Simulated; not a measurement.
A periodic model of amorphous Co₂₇Ta₅B₁₇: The frame is taken from the quench, at a set temperature of 300 K (mean kinetic temperature of the stretch 350 K), run with the CHGNet potential and a short-range wall. The volume is set by the preparation, not predicted. It is a model cell: composition and starting density were chosen by hand, and all elements were melted together. The stretch lasted under a few ps.

```
Co27Ta5B17
1.0
    7.88696     0.00000     0.00000
    0.00000     7.88696     0.00000
    0.00000     0.00000     7.88696
Co Ta B
27 5 17
Direct
  0.23416   0.06735   0.75937
  0.78236   0.64205   0.09973
  0.62184   0.43026   0.67748
  0.86304   0.26200   0.49835
  0.19206   0.72040   0.66968
  0.93371   0.89652   0.05239
  0.95903   0.35504   0.05755
  0.85368   0.20325   0.78853
  0.97952   0.95370   0.63186
  0.57499   0.28694   0.34714
  0.34772   0.46496   0.20199
  0.23702   0.95669   0.08397
  0.77895   0.57078   0.45454
  0.80104   0.12207   0.21808
  0.49902   0.03720   0.20415
  0.03513   0.79032   0.32485
  0.50522   0.01659   0.90632
  0.10863   0.37924   0.74884
  0.52495   0.76028   0.71251
  0.39321   0.51541   0.86334
  0.45938   0.63143   0.43461
  0.58577   0.10118   0.61620
  0.11337   0.21102   0.29029
  0.34499   0.28681   0.53869
  0.46798   0.72849   0.06274
  0.26627   0.24350   0.01165
  0.84335   0.72511   0.77166
  0.11333   0.49451   0.41664
  0.60905   0.32516   0.99816
  0.12201   0.63109   0.02264
  0.29272   0.95317   0.43350
  0.71178   0.87245   0.41334
  0.67511   0.87683   0.10585
  0.97612   0.02083   0.37746
  0.10781   0.16465   0.54781
  0.79162   0.39138   0.26157
  0.42087   0.23669   0.78350
  0.32312   0.81317   0.87181
  0.90759   0.48860   0.66203
  0.33878   0.52292   0.61380
  0.63547   0.60042   0.88964
  0.74727   0.05067   0.96714
  0.84655   0.48683   0.86931
  0.60563   0.52921   0.24512
  0.08855   0.87419   0.86220
  0.74589   0.96879   0.76068
  0.33907   0.20576   0.25403
  0.28017   0.71043   0.25768
  0.96068   0.70540   0.55980
```

Calculation: PBE, scalar-relativistic without spin-orbit coupling (plane waves to 420 eV, PAW). Sampling: one k-point at (1/4, 1/4, 1/4); Fermi-Dirac width 0.1 eV; collinear spin, started from moments on atoms; no Hubbard U, moments started parallel, and no other order was tried (at the end a net moment of 15.5 μB, with unpaired spins of both signs, a broken-symmetry state; no other order was tried). One k-point is coarse where levels lie close to the Fermi energy, as here: forces can move by some tenths of an eV/Å on a denser mesh.

**Question.** What static pressure (without the ions' kinetic part) does the frame have on this sampling and cutoff?

**Answer.** -4.18 GPa

**Question.** Predict the force on each atom.

**Answer.** 
```
atom     Fx     Fy     Fz
----  -----  -----  -----
Co1    0.10  -0.64  -0.41
Co2   -0.02  -1.23   0.34
Co3    0.33  -0.46  -0.47
Co4    0.50  -0.41  -0.40
Co5   -0.08  -0.02   0.52
Co6   -0.71   1.04  -0.52
Co7    0.21  -0.33   0.12
Co8   -0.11   0.35   0.91
Co9   -0.51   0.59  -1.07
Co10   0.11   0.59   0.45
Co11   0.76  -0.36  -0.55
Co12  -0.39  -0.96   0.10
Co13  -0.27  -0.44  -0.95
Co14  -0.07   0.18  -0.55
Co15   1.48  -0.91  -0.05
Co16   0.12  -0.67  -0.46
Co17  -0.02  -0.46  -0.28
Co18   0.81  -0.15  -0.06
Co19  -0.16   0.43  -0.07
Co20  -1.36  -0.41  -0.30
Co21  -0.48   0.51  -0.58
Co22  -0.10   0.36  -0.19
Co23  -1.83   0.03  -0.43
Co24  -0.60  -0.46  -0.36
Co25   0.46   0.45   1.32
Co26   0.00   0.65  -0.93
Co27   0.15  -0.36   1.08
Ta28  -0.50  -0.38   0.14
Ta29   0.56  -0.19   1.86
Ta30  -0.45  -1.31  -0.24
Ta31   1.06  -0.53   0.56
Ta32  -0.42   0.53   0.76
B33    0.71   0.83  -0.62
B34    0.15   1.44   0.55
B35   -0.60   0.64   0.43
B36    0.86   0.01  -0.36
B37    0.00   0.87   0.03
B38   -0.06   0.55  -0.09
B39   -0.71   0.15  -1.37
B40    0.25  -0.06   1.28
B41    0.24   0.44  -0.39
B42    0.07   0.44   1.16
B43   -0.38  -0.55   0.98
B44   -0.42  -0.04   0.48
B45    0.52   0.35  -0.60
B46   -0.44  -0.97  -0.68
B47    1.51   0.61   0.45
B48    0.07   0.00   0.10
B49   -0.33   0.27  -0.63
```
(forces in eV/Å)
